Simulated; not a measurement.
Starting structure for Zr on the 1x1 (0001) surface of hcp Ru, one in a 2x2 cell, started at the site 'bridge Ru-Ru (span 2.7 Å)'.

```
CELL_PARAMETERS angstrom
      5.44280     0.00000     0.00000
     -2.72140     4.71360     0.00000
      0.00000     0.00000    25.50000
ATOMIC_POSITIONS crystal
  Ru 0.33333 0.16667 0.37633
  Ru 0.33333 0.66667 0.37633
  Ru 0.83333 0.16667 0.37633
  Ru 0.83333 0.66667 0.37633
  Ru 0.16667 0.33333 0.45766
  Ru 0.16667 0.83333 0.45766
  Ru 0.66667 0.33333 0.45766
  Ru 0.66667 0.83333 0.45766
  Ru 0.33333 0.16667 0.54234
  Ru 0.33333 0.66667 0.54234
  Ru 0.83333 0.16667 0.54234
  Ru 0.83333 0.66667 0.54234
  Ru 0.16667 0.33333 0.62367
  Ru 0.16667 0.83333 0.62367
  Ru 0.66667 0.33333 0.62367
  Ru 0.66667 0.83333 0.62367
  Zr 0.16667 0.08333 0.74131
```

Computed with PBE (plane waves to 420 eV, PAW).

Model: 17-atom slab, 6.3 Å thick at the start under the adsorbate (thin: gaps and levels are the slab's own), 6x6x1 mesh, Fermi-Dirac 0.1 eV, dipole correction, 8 atoms held, the rest relaxed; symmetry of the start imposed; spin-polarised, no spin-orbit, no U, no dispersion correction. Held atoms (counted from 1): 1, 2, 3, 4, 5, 6, 7, 8.

### Question
Which atoms move most when this structure relaxes, how far, and what energy is gained?

### Answer
the energy falls by 3.56 eV. The run ends with a moment of 0.0 μB a cell. At the end Zr is bonded to 3 Ru, at 2.50 to 2.51 Å; the next Ru are 3.65 Å away. In PBE it is, or lies within 0.03 eV of, the lowest of the starts that converged. Moves over a fifth of the largest (Å, atoms counted from 1):

```json
[
 {"atom": "Zr17", "Δx": "0.67", "Δy": "0.39", "Δz": "-1.07"}
]
```

Path of the relaxation:

```json
[
 {"step": "1", "E − E_final (eV)": "3.556", "largest force component (eV/Å)": "2.911"},
 {"step": "2", "E − E_final (eV)": "2.828", "largest force component (eV/Å)": "3.503"},
 {"step": "4", "E − E_final (eV)": "1.090", "largest force component (eV/Å)": "3.447"},
 {"step": "5", "E − E_final (eV)": "0.538", "largest force component (eV/Å)": "1.592"},
 {"step": "7", "E − E_final (eV)": "0.144", "largest force component (eV/Å)": "0.308"},
 {"step": "8", "E − E_final (eV)": "0.064", "largest force component (eV/Å)": "0.245"},
 {"step": "10", "E − E_final (eV)": "0.000", "largest force component (eV/Å)": "0.030"},
 {"step": "11", "E − E_final (eV)": "0.000", "largest force component (eV/Å)": "0.030"}
]
```
